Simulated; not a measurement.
Consider the following.

End structure of the (100) surface of silicon, 2 pairs of surface atoms bonded, B on one of 4 atoms under the surface, no caps (bottom of the slab: built like the top, H on every dangling bond, free):

```yaml
crystal:
  lattice:
    - [7.73575, 0.00000, 0.00000]
    - [0.00000, 7.73575, 0.00000]
    - [0.00000, 0.00000, 30.50000]
  atoms:
    - { symbol: Si, position: [0.00000, 0.09377, 0.32141] }
    - { symbol: Si, position: [0.00000, 0.40605, 0.32135] }
    - { symbol: Si, position: [0.50000, 0.09381, 0.32133] }
    - { symbol: Si, position: [0.50000, 0.40605, 0.32133] }
    - { symbol: Si, position: [0.25002, 0.48673, 0.36119] }
    - { symbol: Si, position: [0.25013, 0.01332, 0.36126] }
    - { symbol: Si, position: [0.74998, 0.48673, 0.36119] }
    - { symbol: Si, position: [0.74987, 0.01332, 0.36126] }
    - { symbol: Si, position: [0.24998, 0.25017, 0.40997] }
    - { symbol: Si, position: [0.24992, 0.74992, 0.40261] }
    - { symbol: Si, position: [0.75002, 0.25017, 0.40997] }
    - { symbol: Si, position: [0.75008, 0.74992, 0.40261] }
    - { symbol: Si, position: [0.50000, 0.75007, 0.44899] }
    - { symbol: Si, position: [0.50000, 0.24982, 0.45322] }
    - { symbol: Si, position: [0.00000, 0.74999, 0.44900] }
    - { symbol: Si, position: [0.00000, 0.25011, 0.45321] }
    - { symbol: Si, position: [0.50000, 0.50000, 0.49598] }
    - { symbol: Si, position: [0.50000, 0.00000, 0.49598] }
    - { symbol: Si, position: [0.00000, 0.50000, 0.49598] }
    - { symbol: Si, position: [0.00000, 0.00000, 0.49598] }
    - { symbol: Si, position: [0.75000, 0.00000, 0.54082] }
    - { symbol: Si, position: [0.75000, 0.50000, 0.54082] }
    - { symbol: Si, position: [0.25000, 0.00000, 0.54082] }
    - { symbol: Si, position: [0.25000, 0.50000, 0.54082] }
    - { symbol: Si, position: [0.75393, 0.75118, 0.58784] }
    - { symbol: Si, position: [0.75238, 0.24927, 0.58345] }
    - { symbol: Si, position: [0.24607, 0.75118, 0.58784] }
    - { symbol: Si, position: [0.24762, 0.24927, 0.58345] }
    - { symbol: Si, position: [0.00000, 0.24987, 0.62900] }
    - { symbol: Si, position: [0.00000, 0.78189, 0.63546] }
    - { symbol: Si, position: [0.50000, 0.24728, 0.62604] }
    - { symbol: Si, position: [0.50000, 0.74440, 0.63255] }
    - { symbol: B, position: [0.00000, 0.01674, 0.66971] }
    - { symbol: Si, position: [0.00000, 0.50781, 0.67469] }
    - { symbol: Si, position: [0.50000, 0.00164, 0.67512] }
    - { symbol: Si, position: [0.50000, 0.48344, 0.67537] }
    - { symbol: Si, position: [0.24419, 0.40803, 0.71294] }
    - { symbol: Si, position: [0.22207, 0.11911, 0.69210] }
    - { symbol: Si, position: [0.75581, 0.40803, 0.71294] }
    - { symbol: Si, position: [0.77793, 0.11912, 0.69210] }
    - { symbol: H, position: [0.00000, 0.02498, 0.27532] }
    - { symbol: H, position: [0.00000, 0.47440, 0.27522] }
    - { symbol: H, position: [0.50000, 0.02500, 0.27525] }
    - { symbol: H, position: [0.50000, 0.47462, 0.27522] }
```

Slab: 44 atoms, 14.0 Å thick at the start with caps and adatoms; k 4x4x1, smearing 0.025 eV, dipole-corrected; 8 atoms held, the rest relaxed; held to the start's symmetry, so lower structures may exist; spin-polarised, no spin-orbit, no U. The slab shows no gap on its mesh. The starting moment vanished. In PBE it is, or lies within 0.01 eV a 1x1 cell of, the lowest of the 2 structures of its composition computed so far; subsurface sites and larger cells were not tried.

Estimate the work function of the top face that PBE returns for this input.

4.52 eV
